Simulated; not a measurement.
Li3OCl (Pm-3m, No. 221, 5 atoms in the cell; start mp-985585), treated with dielectric-dependent PBEsol hybrid (PAW).

Numerical settings: plane-wave cutoff 460 eV, 6×6×6 k mesh, Fermi–Dirac smearing 0.01 eV, exact-exchange fraction 0.309 as found, scalar-relativistic PAW data made under PBE.

Cell (relaxed with PBEsol):

```yaml
crystal:
  lattice:
    - [3.83939, 0.00000, 0.00000]
    - [0.00000, 3.83939, 0.00000]
    - [0.00000, 0.00000, 3.83939]
  atoms:
    - { symbol: Li, position: [0.00000, 0.50000, 0.50000] }
    - { symbol: Li, position: [0.50000, 0.00000, 0.50000] }
    - { symbol: Li, position: [0.50000, 0.50000, 0.00000] }
    - { symbol: Cl, position: [0.00000, 0.00000, 0.00000] }
    - { symbol: O, position: [0.50000, 0.50000, 0.50000] }
```

Problem. What does this level give for the band gap and direct gap at Γ?

Solution. 
- band gap: 7.61 eV (on the SCF k mesh) (direct)
- direct gap at Γ: 8.38 eV

Note: cell and atoms aren't relaxed at this level (pressure -1.5 GPa).

The computed numbers hold no vibrational or temperature effects.

A start named mp-… is a Materials Project structure, which need not be a measured phase.
